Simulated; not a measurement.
```
CELL_PARAMETERS angstrom
      0.00052     5.90516     5.90770
      5.91103    -0.00535     5.91357
      5.90568     5.90568     0.00000
ATOMIC_POSITIONS crystal
  Al 0.00013 0.00031 0.99955
  Al 0.00013 0.00031 0.50001
  Ga 0.00005 0.50029 0.99983
  In 0.00182 0.49851 0.49984
  Ga 0.50053 0.99969 0.99989
  Ga 0.49964 0.00062 0.49987
  In 0.49957 0.49860 0.00138
  In 0.49957 0.49860 0.50045
  As 0.12415 0.12443 0.12571
  As 0.12897 0.10983 0.63060
  As 0.11443 0.63648 0.11456
  As 0.11443 0.63648 0.63453
  As 0.63096 0.11041 0.12940
  As 0.63096 0.11041 0.62923
  As 0.63468 0.63450 0.11541
  As 0.61997 0.64055 0.61974
```

The mixing enthalpy is taken against the end members in the zinc blende type, relaxed in the same cell and mesh.

The numbers are results of PBE (plane waves to 420 eV, PAW), not measurements. No spin–orbit coupling; PBE gaps are too small against experiment. Its k-point mesh 4×4×4, Fermi–Dirac width 0.01 eV.

**Question.** Give the composition and order of this alloy cell, and its volume, bond lengths, mixing enthalpy and gap.

**Answer.** A 16-atom cell of (Al,Ga,In)As started in the zinc blende structure, site fractions Al 0.250, Ga 0.375, In 0.375, short-range order -0.14 among the nearest mixed sites (0 is random, a negative value favours unlike neighbours), space group Cm at the end.
* **volume per atom**: 25.79 Å³
* **As–Ga bonds**: 2.518 Å on average, from 2.459 to 2.567 (12)
* **As–In bonds**: 2.629 Å on average, from 2.606 to 2.655 (12)
* **Al–As bonds**: 2.519 Å on average, from 2.487 to 2.553 (8)
* **mixing enthalpy per site of the mixed sublattice**: 55 meV
* **departure of the mean lattice parameter from Vegard's line**: under 0.15 %, inside the noise of the relaxations
* **PBE gap over the mesh and listed points off it**: closed or nearly so
